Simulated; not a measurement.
# SiO2: pressure series

The parent structure is SiO2 (space group P3_121, No. 152; a = 4.948 Å, c = 5.441 Å).

Cell and atoms are relaxed at each pressure.

Calculations: PBEsol, spin-orbit coupling left out, earlier PAW set.

```
change              density  band gap    gap character
---------------  ----------  --------  ---------------
base             2.59 g/cm³   5.72 eV  indirect, K → Γ
pressure −2 GPa  2.39 g/cm³   5.51 eV  indirect, M → Γ
pressure −1 GPa  2.50 g/cm³   5.64 eV  indirect, K → Γ
pressure 3 GPa   2.80 g/cm³   5.92 eV  indirect, K → Γ
pressure 30 GPa  3.76 g/cm³   6.69 eV  indirect, M → Γ
```

Load acts through the strain it causes; cell and atoms are relaxed under it. No phonon test of stability was made. No other phases were tried under pressure.
